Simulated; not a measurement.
**Zinc-blende MgSe (model structure)**

Method: LDA (plane waves, PAW).

Run with plane-wave cutoff 500 eV, 10×10×10 k mesh, gaussian smearing 0.02 eV, scalar-relativistic PAW data made under PBE.

Cell (relaxed at this level):

```xyz
2
Lattice="0.0000 2.9357 2.9357 2.9357 0.0000 2.9357 2.9357 2.9357 0.0000" Properties=species:S:1:pos:R:3 pbc="T T T"
Mg     0.0000     0.0000     0.0000
Se     1.4678     1.4678     1.4678
```

```
Quantity                       Result
--------  ---------------------------
band gap  2.55 eV (on the SCF k mesh)
```

Note: the relaxation could raise the start's symmetry but not lower it, so the cell can be a saddle point.

Spin–orbit coupling is not included.

It cost about 17 core-seconds (a rough figure) of CPU time.

A model structure was made by putting elements into a prototype or built by hand; it is no filed structure, need not be a known phase, and can be a saddle point held by its symmetry.

The program is a quantum-chemistry and plane-wave code.
